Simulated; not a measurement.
Step 3 of a relaxation of a melt-quenched model of amorphous In22WO36. It is a model cell: composition and starting density were chosen by hand, and all elements were melted together.

```
CELL_PARAMETERS angstrom
      9.39003    -0.08055     0.01686
     -0.08055     9.30437    -0.11824
      0.01686    -0.11824     9.50765
ATOMIC_POSITIONS crystal
  In 0.52156 0.89207 0.33824
  In 0.31475 0.81299 0.99303
  In 0.83656 0.33531 0.93564
  In 0.20207 0.14177 0.25322
  In 0.01223 0.69611 0.09939
  In 0.71210 0.59226 0.18865
  In 0.98602 0.87949 0.74971
  In 0.57511 0.38472 0.71170
  In 0.87235 0.97851 0.33607
  In 0.81058 0.61120 0.50626
  In 0.40534 0.73586 0.64312
  In 0.99514 0.41424 0.30993
  In 0.61302 0.27210 0.28002
  In 0.69829 0.04649 0.66014
  In 0.98455 0.22505 0.59839
  In 0.69468 0.69876 0.84511
  In 0.38069 0.11566 0.58247
  In 0.37775 0.48336 0.43109
  In 0.33367 0.43961 0.10392
  In 0.51698 0.10218 0.99351
  In 0.10092 0.56085 0.71212
  In 0.16986 0.79866 0.39328
  W  0.17241 0.20342 0.88458
  O  0.31440 0.52038 0.64494
  O  0.99608 0.44456 0.53948
  O  0.70764 0.20593 0.07168
  O  0.28820 0.04292 0.91637
  O  0.49441 0.30083 0.49803
  O  0.99830 0.65314 0.33742
  O  0.51373 0.48938 0.23101
  O  0.46844 0.74789 0.85082
  O  0.32060 0.34549 0.90427
  O  0.22206 0.38559 0.29804
  O  0.06191 0.91590 0.22746
  O  0.72234 0.77197 0.35474
  O  0.24125 0.64861 0.12740
  O  0.79338 0.73951 0.05116
  O  0.41318 0.21510 0.16471
  O  0.61146 0.59546 0.62482
  O  0.66056 0.47733 0.90384
  O  0.47832 0.91302 0.11866
  O  0.89475 0.66601 0.70743
  O  0.16930 0.79246 0.61784
  O  0.52148 0.16191 0.77109
  O  0.30452 0.00783 0.39225
  O  0.67292 0.07487 0.36943
  O  0.78210 0.26273 0.70189
  O  0.20348 0.20361 0.67104
  O  0.51383 0.93195 0.57471
  O  0.99964 0.18753 0.36279
  O  0.76402 0.43957 0.35172
  O  0.04182 0.37270 0.83675
  O  0.10973 0.22057 0.06841
  O  0.10620 0.75209 0.89863
  O  0.38095 0.71296 0.41044
  O  0.90671 0.99615 0.56157
  O  0.01066 0.09402 0.82810
  O  0.91655 0.47551 0.10665
  O  0.76322 0.91240 0.81529
```

Level of theory: PBE, scalar-relativistic without spin-orbit coupling (plane waves to 420 eV, PAW). Sampling: the zone centre alone; Fermi-Dirac width 0.02 eV; no spin polarisation.

Q: List the forces that the calculation returns.

A: 
| atom | Fx | Fy | Fz |
|---|---|---|---|
| In1 | 0.07 | 0.05 | -0.01 |
| In2 | -0.06 | -0.09 | -0.04 |
| In3 | 0.02 | -0.02 | 0.01 |
| In4 | -0.04 | -0.08 | 0.00 |
| In5 | 0.07 | -0.03 | -0.07 |
| In6 | -0.02 | 0.05 | 0.04 |
| In7 | 0.09 | 0.00 | -0.04 |
| In8 | 0.02 | 0.01 | 0.01 |
| In9 | -0.10 | 0.04 | 0.06 |
| In10 | -0.05 | -0.01 | -0.01 |
| In11 | 0.10 | 0.01 | 0.02 |
| In12 | -0.07 | 0.02 | 0.02 |
| In13 | 0.02 | -0.09 | 0.04 |
| In14 | -0.05 | -0.06 | 0.14 |
| In15 | 0.09 | 0.06 | -0.04 |
| In16 | 0.00 | -0.01 | 0.10 |
| In17 | -0.05 | 0.01 | 0.04 |
| In18 | 0.00 | -0.06 | 0.07 |
| In19 | -0.02 | 0.02 | 0.07 |
| In20 | 0.02 | 0.01 | 0.01 |
| In21 | 0.02 | -0.06 | -0.01 |
| In22 | 0.06 | 0.02 | 0.00 |
| W23 | 0.02 | -0.13 | 0.43 |
| O24 | -0.01 | 0.05 | -0.01 |
| O25 | 0.06 | -0.04 | 0.08 |
| O26 | -0.06 | 0.02 | -0.09 |
| O27 | 0.04 | 0.04 | -0.07 |
| O28 | -0.04 | 0.00 | 0.01 |
| O29 | -0.02 | -0.01 | 0.09 |
| O30 | 0.04 | 0.02 | -0.02 |
| O31 | -0.01 | 0.07 | -0.02 |
| O32 | -0.03 | 0.01 | -0.07 |
| O33 | 0.03 | 0.01 | 0.01 |
| O34 | 0.05 | 0.04 | -0.06 |
| O35 | 0.01 | -0.02 | -0.05 |
| O36 | -0.05 | -0.05 | -0.02 |
| O37 | 0.01 | 0.04 | 0.01 |
| O38 | -0.02 | 0.03 | 0.03 |
| O39 | 0.00 | -0.03 | -0.05 |
| O40 | -0.03 | 0.04 | -0.07 |
| O41 | -0.07 | 0.00 | -0.02 |
| O42 | 0.04 | 0.04 | 0.00 |
| O43 | -0.05 | 0.03 | 0.08 |
| O44 | 0.00 | 0.06 | -0.05 |
| O45 | 0.00 | -0.08 | 0.05 |
| O46 | -0.05 | -0.02 | -0.19 |
| O47 | -0.04 | -0.02 | 0.00 |
| O48 | -0.03 | -0.08 | -0.23 |
| O49 | 0.12 | 0.05 | -0.02 |
| O50 | -0.01 | -0.06 | -0.04 |
| O51 | 0.05 | -0.03 | 0.04 |
| O52 | -0.05 | 0.13 | -0.07 |
| O53 | 0.06 | 0.04 | -0.16 |
| O54 | 0.09 | 0.04 | 0.07 |
| O55 | -0.04 | -0.03 | -0.01 |
| O56 | -0.03 | 0.03 | 0.00 |
| O57 | -0.05 | -0.02 | 0.05 |
| O58 | 0.00 | 0.03 | -0.05 |
| O59 | -0.06 | -0.04 | 0.03 |
(forces in eV/Å)
